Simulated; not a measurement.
A structure of (PbTe)3/(SnTe)17 rock salt (001) superlattice on PbTe off equilibrium:

```
CELL_PARAMETERS angstrom
      4.64529     0.00000     0.00000
      0.00000     4.64529     0.00000
      0.00000     0.00000    63.51661
ATOMIC_POSITIONS crystal
  Pb 0.00000 0.00000 0.00000
  Te 0.50000 0.50000 0.00000
  Pb 0.50000 0.50000 0.05171
  Te 0.00000 0.00000 0.05171
  Pb 0.00000 0.00000 0.10342
  Te 0.50000 0.50000 0.10342
  Sn 0.50000 0.50000 0.15412
  Te 0.00000 0.00000 0.15412
  Sn 0.00000 0.00000 0.20382
  Te 0.50000 0.50000 0.20382
  Sn 0.50000 0.50000 0.25352
  Te 0.00000 0.00000 0.25352
  Sn 0.00000 0.00000 0.30322
  Te 0.50000 0.50000 0.30322
  Sn 0.50000 0.50000 0.35291
  Te 0.00000 0.00000 0.35291
  Sn 0.00000 0.00000 0.40261
  Te 0.50000 0.50000 0.40261
  Sn 0.50000 0.50000 0.45231
  Te 0.00000 0.00000 0.45231
  Sn 0.00000 0.00000 0.50201
  Te 0.50000 0.50000 0.50201
  Sn 0.50000 0.50000 0.55171
  Te 0.00000 0.00000 0.55171
  Sn 0.00000 0.00000 0.60141
  Te 0.50000 0.50000 0.60141
  Sn 0.50000 0.50000 0.65111
  Te 0.00000 0.00000 0.65111
  Sn 0.00000 0.00000 0.70080
  Te 0.50000 0.50000 0.70080
  Sn 0.50000 0.50000 0.75050
  Te 0.00000 0.00000 0.75050
  Sn 0.00000 0.00000 0.80020
  Te 0.50000 0.50000 0.80020
  Sn 0.50000 0.50000 0.84990
  Te 0.00000 0.00000 0.84990
  Sn 0.00000 0.00000 0.89960
  Te 0.50000 0.50000 0.89960
  Sn 0.50000 0.50000 0.94930
  Te 0.00000 0.00000 0.94930
```

The numbers are results of PBE (plane waves to 420 eV, PAW), not measurements. No spin–orbit coupling. Its k-point mesh 7×7×1, Fermi–Dirac width 0.01 eV.

Problem. What forces act on the atoms (eV/Å, in the order given), and what is the pressure?

Solution. 
```csv
atom,Fx,Fy,Fz
Pb1,0.000,0.000,0.117
Te2,0.000,0.000,-0.037
Pb3,0.000,0.000,0.000
Te4,0.000,0.000,0.000
Pb5,0.000,0.000,-0.117
Te6,0.000,0.000,0.037
Sn7,0.000,0.000,-0.101
Te8,0.000,0.000,0.047
Sn9,0.000,0.000,-0.026
Te10,0.000,0.000,-0.028
Sn11,0.000,0.000,0.004
Te12,0.000,0.000,0.007
Sn13,0.000,0.000,-0.003
Te14,0.000,0.000,-0.002
Sn15,0.000,0.000,0.001
Te16,0.000,0.000,0.001
Sn17,0.000,0.000,0.000
Te18,0.000,0.000,0.000
Sn19,0.000,0.000,0.000
Te20,0.000,0.000,0.000
Sn21,0.000,0.000,0.000
Te22,0.000,0.000,0.000
Sn23,0.000,0.000,0.000
Te24,0.000,0.000,0.000
Sn25,0.000,0.000,0.000
Te26,0.000,0.000,0.000
Sn27,0.000,0.000,0.000
Te28,0.000,0.000,0.000
Sn29,0.000,0.000,0.000
Te30,0.000,0.000,0.000
Sn31,0.000,0.000,-0.001
Te32,0.000,0.000,-0.001
Sn33,0.000,0.000,0.003
Te34,0.000,0.000,0.002
Sn35,0.000,0.000,-0.004
Te36,0.000,0.000,-0.007
Sn37,0.000,0.000,0.026
Te38,0.000,0.000,0.028
Sn39,0.000,0.000,0.101
Te40,0.000,0.000,-0.047
```

Pressure: -0.93 GPa.
